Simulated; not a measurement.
Defect migration in Li2Se (Fm-3m): Se vacancy, charge state +2. Level of theory: PBE, PAW (plane waves to 420 eV).

Cell of 96 host sites held at the relaxed PBE lattice; the Γ point alone; Fermi-Dirac width 0.01 eV, spin-restricted; finite-size errors left in. No zero-point or tunnelling terms. The charge state is imposed; whether it is stable for some Fermi level was not computed. Forms of the defect that were not tried may lie lower.

Barriers: single points on a 2×2×2 k-point mesh shifted by half a step at the bands' geometries.

Relaxed starting cell (atoms counted from 1):

```
CELL_PARAMETERS angstrom
     12.01129     0.00000     0.00000
      0.00000    12.01129     0.00000
      0.00000     0.00000    12.01129
ATOMIC_POSITIONS crystal
  Li 0.12405 0.12428 0.37930
  Li 0.14669 0.14674 0.85281
  Li 0.12547 0.62352 0.37603
  Li 0.12402 0.62032 0.87533
  Li 0.62336 0.12564 0.37595
  Li 0.62019 0.12424 0.87525
  Li 0.62428 0.62445 0.37514
  Li 0.62337 0.62355 0.87393
  Li 0.12547 0.37593 0.37602
  Li 0.12406 0.37921 0.87536
  Li 0.12403 0.87525 0.37929
  Li 0.14654 0.85284 0.85285
  Li 0.62421 0.37508 0.37512
  Li 0.62339 0.37595 0.87393
  Li 0.62342 0.87388 0.37598
  Li 0.62003 0.87532 0.87534
  Se 0.99962 0.99981 0.49980
  Se 0.99954 0.49970 0.99983
  Se 0.99962 0.49972 0.49985
  Se 0.49954 0.99977 0.99979
  Se 0.49959 0.99977 0.49976
  Se 0.49954 0.49974 0.99979
  Se 0.49961 0.49979 0.49981
  Li 0.12402 0.37921 0.12434
  Li 0.12551 0.37593 0.62366
  Li 0.14639 0.85267 0.14686
  Li 0.12416 0.87534 0.62035
  Li 0.62333 0.37588 0.12564
  Li 0.62429 0.37514 0.62449
  Li 0.62008 0.87526 0.12427
  Li 0.62343 0.87393 0.62359
  Li 0.14658 0.14683 0.14695
  Li 0.12413 0.12426 0.62036
  Li 0.12397 0.62024 0.12432
  Li 0.12552 0.62360 0.62362
  Li 0.62007 0.12421 0.12428
  Li 0.62340 0.12566 0.62356
  Li 0.62335 0.62351 0.12565
  Li 0.62429 0.62447 0.62450
  Se 0.99953 0.24924 0.24932
  Se 0.99962 0.24917 0.75039
  Se 0.99949 0.75017 0.24936
  Se 0.99963 0.75027 0.75028
  Se 0.49952 0.24940 0.24947
  Se 0.49960 0.24947 0.75012
  Se 0.49957 0.75008 0.24946
  Se 0.49959 0.75011 0.75015
  Li 0.37894 0.12417 0.12429
  Li 0.37584 0.12566 0.62359
  Li 0.37572 0.62356 0.12566
  Li 0.37493 0.62448 0.62449
  Li 0.85254 0.14671 0.14680
  Li 0.87509 0.12429 0.62039
  Li 0.87502 0.62023 0.12431
  Li 0.87378 0.62357 0.62364
  Li 0.37572 0.37591 0.12564
  Li 0.37495 0.37517 0.62451
  Li 0.37895 0.87521 0.12424
  Li 0.37583 0.87392 0.62361
  Li 0.87502 0.37915 0.12431
  Li 0.87376 0.37591 0.62366
  Li 0.85250 0.85264 0.14681
  Li 0.87520 0.87534 0.62022
  Se 0.24896 0.99970 0.24928
  Se 0.24913 0.99976 0.75031
  Se 0.24927 0.49975 0.24947
  Se 0.24925 0.49977 0.75015
  Se 0.75009 0.99973 0.24928
  Se 0.75009 0.99975 0.75027
  Se 0.74985 0.49969 0.24950
  Se 0.74994 0.49977 0.75013
  Li 0.37491 0.37510 0.37513
  Li 0.37574 0.37596 0.87397
  Li 0.37577 0.87390 0.37595
  Li 0.37901 0.87527 0.87534
  Li 0.87372 0.37594 0.37604
  Li 0.87507 0.37908 0.87530
  Li 0.87514 0.87529 0.37924
  Li 0.85221 0.85234 0.85239
  Li 0.37569 0.12559 0.37595
  Li 0.37909 0.12430 0.87532
  Li 0.37495 0.62445 0.37513
  Li 0.37572 0.62360 0.87396
  Li 0.87507 0.12425 0.37926
  Li 0.85283 0.14642 0.85300
  Li 0.87366 0.62349 0.37606
  Li 0.87514 0.62019 0.87536
  Se 0.24903 0.24923 0.99984
  Se 0.24930 0.24946 0.49984
  Se 0.24897 0.75027 0.99984
  Se 0.24929 0.75012 0.49979
  Se 0.75011 0.24916 0.99977
  Se 0.74990 0.24946 0.49979
  Se 0.75002 0.75021 0.99978
  Se 0.74996 0.75009 0.49982
```
Cell charge +2.

End state 1 differs by these moves (Å; atoms that move under 0.08 Å are left out):

```
atom  element     Δx     Δy     Δz
----  -------  -----  -----  -----
1          Li   0.00   0.02  -0.11
2          Li   0.00  -0.52   0.52
4          Li   0.00   0.11  -0.02
10         Li   0.27   0.21   0.25
12         Li  -0.27   0.21   0.25
25         Li   0.25   0.25  -0.25
26         Li  -0.25   0.25  -0.25
27         Li   0.00  -0.06   0.06
32         Li  -0.27  -0.26  -0.22
33         Li   0.27  -0.26  -0.22
41         Se   0.00  -2.99   2.99
52         Li   0.27  -0.26  -0.22
53         Li  -0.27  -0.26  -0.22
61         Li  -0.25   0.25  -0.26
62         Li   0.26   0.25  -0.25
63         Li   0.00  -0.06   0.06
77         Li  -0.27   0.22   0.26
79         Li   0.28   0.22   0.26
84         Li   0.00   0.01  -0.11
85         Li   0.00  -0.52   0.52
87         Li   0.00   0.11  -0.02
```

Problem. Give the forward and backward barriers to end state 1 at the level PBE, PAW.

Solution. forward 1.85 eV, backward 1.85 eV; at the saddle point atom 41 has neighbours 2 Li at 2.28, 2 Li at 2.77, 2 Li at 2.80 Å. The saddle point's order was not checked, and it lies on a symmetry element of the cell, where a band can be held.
